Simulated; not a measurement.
# Effect of uniaxial strain ε_zz = −0.50 % on InSb

Start from InSb in the zinc blende structure (space group F-43m, No. 216; a = 6.556 Å). Axes: x, y, z lie along the cube axes.

Modification: the cell is compressed by 0.50 % along z with no lateral relaxation, atoms relaxed at fixed cell.

Level of theory: r2SCAN, no SOC. k-mesh 12×12×12 (Γ-centred); smearing 0.05 eV (Fermi–Dirac).

The volume per atom drops by 0.18 Å³ to 35.05 Å³ and the space group goes from F-43m (No. 216) to I-4m2 (No. 119). The shortest interatomic distance drops by 0.009 bohr to 5.356 bohr and the energy is nearly the same. The pressure (mean of the normal stresses, compression positive) goes from zero to 0.2 GPa and the band gap is still zero. The valley order (the lowest conduction-band minima on the path, energy above the VBM, named in the base's zone) goes from Γ 0.02 eV; L along ⟨111⟩ 0.77 eV; a point along ⟨100⟩, about 0.8 Å⁻¹ from Γ 1.48 eV to Γ 0.04 eV; L along [1-11] 0.77 eV; a point along [001], about 0.8 Å⁻¹ from Γ 1.43 eV; a point along [100], about 0.8 Å⁻¹ from Γ 1.47 eV and the stress (xx, yy, zz, yz, xz, xy; compression positive) amounts to (0.2, 0.2, 0.3, 0.0, 0.0, 0.0) GPa (rough).

Final structure:

```
InSb
1.0
    0.00000     3.27807     3.26168
    3.27807     0.00000     3.26168
    3.27807     3.27807     0.00000
In Sb
1 1
Direct
  0.00000   0.00000   0.00000
  0.25000   0.25000   0.25000
```

With the gap almost closed, small anisotropic stresses and strain energies can depend on the k-mesh. Spin-orbit coupling, missing from the scalar runs, can matter with Sb. Stability against distortions was not tested. The final runs are not spin-polarised. Gaps under 0.05 eV, about the width of the smearing, are given as zero. The zero or small gap of InSb can change with the level of theory.
